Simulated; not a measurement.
Consider a (001) superlattice of 2 unit cells of CsPbCl3 and 6 of CsGeI3 (both in the cubic perovskite type), in-plane lattice that of CsGeI3; the cell holds Cs8Cl6Pb2I18Ge6 (CsPbCl3 and CsGeI3 held in this type, which need not be the stable form; untilted, as the cell's symmetry holds it, where a distortion can lie lower; ending in P4mm with a mean c/a of 1.01, so no longer cubic).

Values marked by level come from PBE (plane waves to 420 eV, PAW); HSE06 (plane waves to 420 eV, PAW). Geometries and values that name no level are of the first. Scalar-relativistic, without spin–orbit coupling; with elements this heavy it can move edges by tenths of an eV. Its k-point mesh 4×4×1, Fermi–Dirac width 0.01 eV. HSE06 ran on meshes of its own (3×3×1); its edges and gaps are taken over the mesh and over extra points off it, mostly where PBE has its edges.

Predict its period and gap.

The period comes out as 48.55 Å, the in-plane lattice vector comes out as 5.988 Å and the strain of bulk CsPbCl3 held on this lattice, in plane, is +4.45 %. The PBE gap of the superlattice over the mesh and listed points off it comes out as 0.91 eV. The HSE06 gap of the superlattice over the mesh and listed points off it comes out as 1.26 eV.
